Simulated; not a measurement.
Lattice thermal conductivity (direction average) of CuI in the zinc blende structure from a three-phonon Boltzmann calculation with natural isotopes, PBEsol functional, plane-wave PAW; third-order constants from a 54-atom supercell out to 5.4 Å, harmonic mesh 6×6×6, k mesh 6×6×6, scattering mesh 15×15×15. Dynamical quadrupoles are not included in the interpolation of the phonons between the solved wave vectors. Spin-orbit coupling is not included. Unless called populations, κ holds the coherence term between modes besides the Boltzmann populations.

```json
[
 {"T (K)": "200", "κ (W/m/K)": "18.4"},
 {"T (K)": "250", "κ (W/m/K)": "14.5"},
 {"T (K)": "300", "κ (W/m/K)": "12.0"},
 {"T (K)": "400", "κ (W/m/K)": "8.98"},
 {"T (K)": "500", "κ (W/m/K)": "7.18"},
 {"T (K)": "600", "κ (W/m/K)": "?"}
]
```

Question: Fit a power law y = A x^b to κ (y) against T (x) over the rows shown, predict the withheld row, and say how far to trust it.

Answer: With u = ln x and v = ln y, the means are 5.746 and 2.448, Σ(u−ū)(v−v̄) = -0.5457 and Σ(u−ū)² = 0.5325, so the slope is -1.02 and the intercept 8.336. The largest residual of the fit is 0.11. At x = 600 it predicts 5.93; the computed value is 5.99, so the extrapolation misses by -0.06 (-1.0 %). The form of the fit is imposed, not derived, and one withheld row is a single test of it.

Four-phonon, boundary and defect scattering are left out; adding them would lower the computed value.

Whether this phase is the stable one at each condition was not tested.

The frozen cores of the PAW data sets were regenerated for PBEsol.
